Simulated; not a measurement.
Starting geometry of a relaxation of a model of amorphous Ti2Si24O52, as a machine-learned potential (CHGNet) left it. It is a model cell: composition and starting density were chosen by hand, and all elements were melted together.

```
CELL_PARAMETERS angstrom
     10.38026     0.00000     0.00000
      0.00000    10.38026     0.00000
      0.00000     0.00000    10.38026
ATOMIC_POSITIONS crystal
  Ti 0.37251 0.54682 0.75847
  Ti 0.17049 0.88777 0.34153
  Si 0.58902 0.31065 0.77687
  Si 0.88811 0.97280 0.23465
  Si 0.85973 0.77466 0.59154
  Si 0.07092 0.95664 0.99456
  Si 0.47398 0.38394 0.30033
  Si 0.17536 0.36204 0.34526
  Si 0.47123 0.74295 0.99248
  Si 0.22406 0.14151 0.14017
  Si 0.87386 0.32322 0.86602
  Si 0.25776 0.11011 0.62695
  Si 0.20469 0.71928 0.08996
  Si 0.77140 0.21773 0.12622
  Si 0.08552 0.54261 0.90144
  Si 0.73234 0.48533 0.27862
  Si 0.74890 0.74410 0.12279
  Si 0.03107 0.27177 0.61308
  Si 0.52985 0.17400 0.51353
  Si 0.59383 0.89447 0.54242
  Si 0.91441 0.77410 0.86218
  Si 0.35520 0.73485 0.55345
  Si 0.00504 0.01671 0.51852
  Si 0.41849 0.91009 0.77012
  Si 0.49867 0.22332 0.05594
  Si 0.96025 0.51149 0.46423
  O  0.48501 0.79514 0.48741
  O  0.60196 0.75419 0.07505
  O  0.13354 0.09951 0.01501
  O  0.18017 0.84351 0.99469
  O  0.84091 0.74273 0.99637
  O  0.95572 0.89882 0.60472
  O  0.82057 0.46889 0.40595
  O  0.85052 0.22776 0.99135
  O  0.36870 0.14123 0.08031
  O  0.59328 0.03492 0.47165
  O  0.62926 0.15172 0.10757
  O  0.23814 0.78459 0.46390
  O  0.77432 0.86670 0.22218
  O  0.57925 0.50116 0.31611
  O  0.98793 0.42510 0.59165
  O  0.44645 0.88294 0.92120
  O  0.34033 0.78816 0.70394
  O  0.36025 0.70610 0.09804
  O  0.96647 0.44224 0.91507
  O  0.16518 0.21722 0.68910
  O  0.48430 0.41922 0.73624
  O  0.13352 0.58705 0.04615
  O  0.07450 0.48854 0.35382
  O  0.53766 0.26805 0.38857
  O  0.75891 0.36008 0.18808
  O  0.35688 0.58237 0.58273
  O  0.84413 0.12134 0.22917
  O  0.03182 0.67422 0.83327
  O  0.52093 0.24164 0.90178
  O  0.32251 0.03193 0.74834
  O  0.73030 0.82238 0.51707
  O  0.94257 0.24971 0.75027
  O  0.22889 0.02418 0.24934
  O  0.81673 0.74951 0.74121
  O  0.14840 0.75797 0.23170
  O  0.98899 0.93527 0.12554
  O  0.77752 0.61371 0.20187
  O  0.21478 0.49676 0.82333
  O  0.94230 0.15460 0.53603
  O  0.32627 0.41557 0.34348
  O  0.72814 0.37010 0.81964
  O  0.93759 0.66175 0.51477
  O  0.60217 0.22115 0.64630
  O  0.97365 0.92229 0.87487
  O  0.47057 0.63391 0.88017
  O  0.37620 0.15654 0.53843
  O  0.98469 0.95772 0.36676
  O  0.16410 0.01573 0.53191
  O  0.13481 0.27472 0.46552
  O  0.47715 0.35237 0.14462
  O  0.17063 0.27364 0.20863
  O  0.55745 0.92185 0.69477
```

Level of theory: PBE, scalar-relativistic without spin-orbit coupling (plane waves to 420 eV, PAW). Sampling: the zone centre alone; Fermi-Dirac width 0.02 eV; no spin polarisation. The cell may change its volume, not its shape.

Neighbours within Ti-Ti 3.12 Å, Ti-Si 2.78 Å, Ti-O 2.49 Å, Si-Si 2.60 Å, Si-O 1.96 Å, O-O 1.58 Å count as bonded. Two cations that share two anions don't count as bonded, nor two that share one unless they lie closer than Ti-Ti 3.04 Å, Ti-Si 2.71 Å, Si-Si 2.38 Å.

What does the relaxation do?

The energy falls by 2 meV/atom in 10 steps, and the largest force component goes from 0.47 to 0.020 eV/Å. Self-consistency was reached. The volume changes by +0.2 %, to 1121.3 Å³ (the energy change holds a step of up to some meV/atom where a fresh plane-wave basis is taken at the new cell). Stress components of up to 0.8 GPa stay. Mean coordination at one set of cut-offs (metal atoms count anions alone where O, N, F or Cl are present): Ti 4.50 to 5.00, Si 4.04 to 4.04, O 2.04 to 2.06.

How do the atoms move (Å, apart from the cell's own change and a common shift)?


```json
[
 {"atom": "O56", "dx": "-0.09", "dy": "-0.16", "dz": "-0.05"},
 {"atom": "O43", "dx": "0.07", "dy": "-0.17", "dz": "-0.04"},
 {"atom": "O64", "dx": "-0.02", "dy": "0.05", "dz": "-0.15"},
 {"atom": "O72", "dx": "0.01", "dy": "-0.16", "dz": "-0.02"},
 {"atom": "O52", "dx": "0.06", "dy": "-0.03", "dz": "-0.14"},
 {"atom": "O71", "dx": "-0.11", "dy": "-0.07", "dz": "0.07"},
 {"atom": "O27", "dx": "-0.04", "dy": "0.08", "dz": "-0.09"},
 {"atom": "O48", "dx": "0.09", "dy": "-0.02", "dz": "-0.08"},
 {"atom": "O32", "dx": "-0.11", "dy": "0.05", "dz": "0.01"},
 {"atom": "Si22", "dx": "0.02", "dy": "-0.03", "dz": "-0.11"},
 {"atom": "O77", "dx": "0.03", "dy": "-0.07", "dz": "0.08"},
 {"atom": "Ti1", "dx": "0.00", "dy": "0.06", "dz": "-0.09"},
 {"atom": "Si24", "dx": "-0.02", "dy": "-0.10", "dz": "-0.03"},
 {"atom": "O36", "dx": "0.10", "dy": "0.01", "dz": "0.02"},
 {"atom": "O57", "dx": "-0.04", "dy": "-0.09", "dz": "0.00"},
 {"atom": "Ti2", "dx": "-0.08", "dy": "-0.05", "dz": "-0.03"},
 {"atom": "O35", "dx": "0.05", "dy": "-0.02", "dz": "0.08"},
 {"atom": "O59", "dx": "0.03", "dy": "-0.09", "dz": "0.01"},
 {"atom": "O44", "dx": "0.00", "dy": "0.06", "dz": "0.07"},
 {"atom": "O75", "dx": "0.06", "dy": "0.02", "dz": "0.06"},
 {"atom": "O39", "dx": "-0.04", "dy": "0.07", "dz": "-0.05"},
 {"atom": "O63", "dx": "0.00", "dy": "0.06", "dz": "0.06"},
 {"atom": "O61", "dx": "-0.06", "dy": "-0.06", "dz": "-0.01"},
 {"atom": "O34", "dx": "0.05", "dy": "0.07", "dz": "0.02"},
 {"atom": "O55", "dx": "-0.06", "dy": "0.06", "dz": "0.02"},
 {"atom": "Si15", "dx": "0.02", "dy": "0.04", "dz": "-0.07"},
 {"atom": "Si12", "dx": "-0.03", "dy": "-0.07", "dz": "-0.02"},
 {"atom": "O74", "dx": "-0.07", "dy": "-0.02", "dz": "-0.04"},
 {"atom": "O37", "dx": "0.04", "dy": "0.06", "dz": "-0.03"},
 {"atom": "O45", "dx": "0.00", "dy": "0.06", "dz": "-0.05"},
 {"atom": "Si10", "dx": "0.04", "dy": "-0.05", "dz": "0.05"},
 {"atom": "O46", "dx": "0.00", "dy": "-0.07", "dz": "0.03"},
 {"atom": "Si14", "dx": "0.03", "dy": "0.07", "dz": "0.01"},
 {"atom": "O69", "dx": "-0.06", "dy": "-0.02", "dz": "0.05"},
 {"atom": "Si23", "dx": "-0.07", "dy": "0.03", "dz": "0.00"},
 {"atom": "O73", "dx": "-0.07", "dy": "-0.01", "dz": "0.01"},
 {"atom": "O42", "dx": "-0.02", "dy": "-0.06", "dz": "-0.03"},
 {"atom": "O54", "dx": "0.02", "dy": "0.06", "dz": "-0.01"},
 {"atom": "O51", "dx": "0.01", "dy": "0.06", "dz": "0.01"},
 {"atom": "O29", "dx": "0.05", "dy": "-0.01", "dz": "0.03"},
 {"atom": "O28", "dx": "0.01", "dy": "-0.05", "dz": "-0.04"},
 {"atom": "O53", "dx": "0.02", "dy": "0.06", "dz": "0.00"},
 {"atom": "Si16", "dx": "0.01", "dy": "0.05", "dz": "0.04"},
 {"atom": "O47", "dx": "0.00", "dy": "0.05", "dz": "-0.03"},
 {"atom": "Si4", "dx": "-0.03", "dy": "0.05", "dz": "-0.02"},
 {"atom": "O41", "dx": "0.05", "dy": "0.02", "dz": "0.02"},
 {"atom": "O33", "dx": "0.01", "dy": "0.04", "dz": "0.04"},
 {"atom": "O50", "dx": "-0.02", "dy": "-0.01", "dz": "0.05"},
 {"atom": "O65", "dx": "0.00", "dy": "0.05", "dz": "0.00"},
 {"atom": "O78", "dx": "-0.03", "dy": "-0.03", "dz": "-0.02"},
 {"atom": "Si18", "dx": "0.05", "dy": "0.01", "dz": "0.00"},
 {"atom": "O70", "dx": "0.00", "dy": "0.04", "dz": "0.02"},
 {"atom": "O40", "dx": "0.01", "dy": "0.00", "dz": "0.05"},
 {"atom": "O68", "dx": "0.04", "dy": "0.02", "dz": "0.02"},
 {"atom": "O62", "dx": "0.02", "dy": "0.03", "dz": "0.03"},
 {"atom": "Si8", "dx": "0.03", "dy": "0.00", "dz": "0.04"},
 {"atom": "Si9", "dx": "-0.03", "dy": "-0.03", "dz": "0.02"},
 {"atom": "Si19", "dx": "0.00", "dy": "-0.04", "dz": "0.03"},
 {"atom": "O31", "dx": "0.03", "dy": "0.02", "dz": "0.03"},
 {"atom": "Si3", "dx": "-0.03", "dy": "0.03", "dz": "0.01"},
 {"atom": "O76", "dx": "0.01", "dy": "0.02", "dz": "0.04"},
 {"atom": "Si25", "dx": "0.01", "dy": "0.03", "dz": "0.02"},
 {"atom": "Si7", "dx": "0.01", "dy": "0.00", "dz": "0.04"},
 {"atom": "Si21", "dx": "0.01", "dy": "0.03", "dz": "0.02"},
 {"atom": "Si11", "dx": "0.02", "dy": "0.03", "dz": "-0.02"},
 {"atom": "O38", "dx": "-0.02", "dy": "-0.01", "dz": "-0.03"},
 {"atom": "O58", "dx": "0.03", "dy": "0.03", "dz": "0.00"},
 {"atom": "Si26", "dx": "0.02", "dy": "0.01", "dz": "0.03"},
 {"atom": "O60", "dx": "0.00", "dy": "0.02", "dz": "0.03"},
 {"atom": "O30", "dx": "-0.03", "dy": "-0.01", "dz": "0.01"},
 {"atom": "O66", "dx": "0.01", "dy": "0.02", "dz": "0.01"},
 {"atom": "O49", "dx": "0.01", "dy": "-0.02", "dz": "0.02"},
 {"atom": "Si5", "dx": "-0.02", "dy": "-0.01", "dz": "0.02"},
 {"atom": "Si17", "dx": "0.00", "dy": "0.02", "dz": "0.00"},
 {"atom": "Si6", "dx": "0.01", "dy": "0.01", "dz": "0.02"},
 {"atom": "O67", "dx": "-0.01", "dy": "-0.01", "dz": "0.01"},
 {"atom": "Si20", "dx": "0.00", "dy": "0.00", "dz": "-0.02"},
 {"atom": "Si13", "dx": "0.00", "dy": "-0.01", "dz": "0.00"}
]
```
